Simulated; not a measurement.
Abridged output:

```
Relaxation: its limit of steps is 50 (relax.max_steps)
Pseudopotential: Pt, paw, valence charge 18
Pseudopotential: S, paw, valence charge 6
Crystal: 3 atoms, lattice volume = 47.727 Å³
Basis set: ecut = 420 eV, 921 PW (Γ), exchange–correlation on 48×48×60 points (8 copies of the dense FFT grid, shifted against one another)
Bands: 19, of which v1, the nominal top of the filled ones, is band 15 counted from 1 (14 counted from 0)
Symmetry: 12 space group operations
k-points: 460 of 4693
Functional: x = pbesol(κ = 0.804, μ = 0.12345679012345678), c = pbesol(β = 0.046)
SCF iter   1: F=—  HF=-14156.085522 eV  |F-HF|=—  |Δ(HF+E_count)|=         —  Δρ=4.95e-3  dr2=1.24e-2  ethr=1.77e-3  ⟨swp⟩=5.0  Hψ=42271  notcnv=0
SCF iter   2: F=—  HF=-14156.083908 eV  |F-HF|=—  |Δ(HF+E_count)|=   1.61e-3  Δρ=2.90e-3  dr2=4.28e-3  ethr=4.12e-5  ⟨swp⟩=1.7  Hψ=13437  notcnv=0
SCF 1 converged in 7 iterations: F = -14156.082932 eV  dr2 = 9.05e-9
relax step   1: F+E_penalty+E_count = -14156.08293185 eV  Δ(F+E_penalty+E_count) = +0.000e0 eV  max|allowed force component| = 8.798e-2 eV/Å  Δτ_max = 0.0000 Å  P = +1.661 GPa  Ω = 47.727 Å³  fix = [a, b, gamma]  reactions: a +2.103, b +2.103 GPa  (7 SCF iters, dr2 threshold 1.00e-7 eV, accepted)
[... steps on the carried basis left out ...]
relax step   3: F+E_penalty+E_count = -14156.08356065 eV  Δ(F+E_penalty+E_count) = -1.061e-5 eV  max|allowed force component| = 9.991e-4 eV/Å  Δτ_max = 0.0008 Å  P = +0.975 GPa  Ω = 47.871 Å³  energy of the carried Pulay correction = -2.919e-5 eV  fix = [a, b, gamma]  reactions: a +1.459, b +1.459 GPa  (4 SCF iters, dr2 threshold 9.56e-9 eV, accepted)
Crystal: 3 atoms, lattice volume = 47.871 Å³
SCF iter   1: F=—  HF=-14156.083573 eV  |F-HF|=—  |Δ(HF+E_count)|=         —  Δρ=5.77e-6  dr2=4.87e-9  ethr=9.26e-8  ⟨swp⟩=3.0  Hψ=67426  notcnv=0
SCF iter   2: F=—  HF=-14156.083588 eV  |F-HF|=—  |Δ(HF+E_count)|=   1.44e-5  Δρ=3.16e-6  dr2=1.95e-9  ethr=1.62e-11  ⟨swp⟩=2.7  Hψ=16584  notcnv=0
SCF 4 converged in 6 iterations: F = -14156.083588 eV  dr2 = 2.56e-13
SCF converged after 6 iterations
Free energy (F): -14156.083588 eV
Internal energy: -14156.072335 eV  (E = F + TS)
E sigma→0 (E₀):  -14156.077961 eV
Entropy (-TS):   -0.011253 eV (-3.751 meV/atom)
Fermi energy:    13.784449 eV
  E_disp       = -1.249947  (pairwise vdW)
--- Forces (eV/Å), atoms counted from 1 ---
  atom   1  Pt    -0.00000000     0.00000000     0.00000000
  atom   2  S      0.00000000    -0.00000000    -0.00099983
  atom   3  S     -0.00000000     0.00000000     0.00099983
--- Stress (GPa, compression-positive) ---
        1.459208      -0.000000       0.000000
       -0.000000       1.459208       0.000000
        0.000000       0.000000       0.007244
  P = ⅓ Tr σ = 0.9752 GPa (9.752 kbar)
--- Relaxed structure (3 steps of the walk, 3 accepted, 1 SCFs on fresh bases) ---
  cell:  # Å, volume = 47.8708 Å³
    - [3.541729710216571, 3.5437857172962474e-95, -1.3676487499332485e-18]
    - [1.7708648551082855, 3.067227902385649, -6.838243749666218e-19]
    - [-1.6965326805353334e-18, 3.4212656856412164e-33, 4.4066572712331595]
  atoms:
    - { symbol: Pt, position: [5.097959106406871e-35, 0.0, 2.3182538441796384e-69] }
    - { symbol: S, position: [0.33333333333333326, 0.33333333333333326, 0.2721597707074062] }
    - { symbol: S, position: [0.6666666666666665, 0.6666666666666665, 0.7278402292925936] }
```

Problem. What was computed, and what are the main results?

Solution. PtS2, 3 atoms in the cell, with PBEsol-D3(BJ) (PAW; 420 eV plane waves; spin-orbit coupling left out). The last SCF converged to F = -14156.083588 eV, or -4718.6945 eV per atom, at a pressure of 0.98 GPa. The total energy compares only with runs of the same code, potentials and settings.

The cells carry an imposed strain or load. No phonon test of stability was made. The final runs are not spin-polarised. The cell was made from PtS2 in the CdI2 type structure (space group P-3m1, No. 164; layered) by this change: biaxial strain −0.50 %, plane normal [001], relaxed out of plane.

Keys are those of the program.
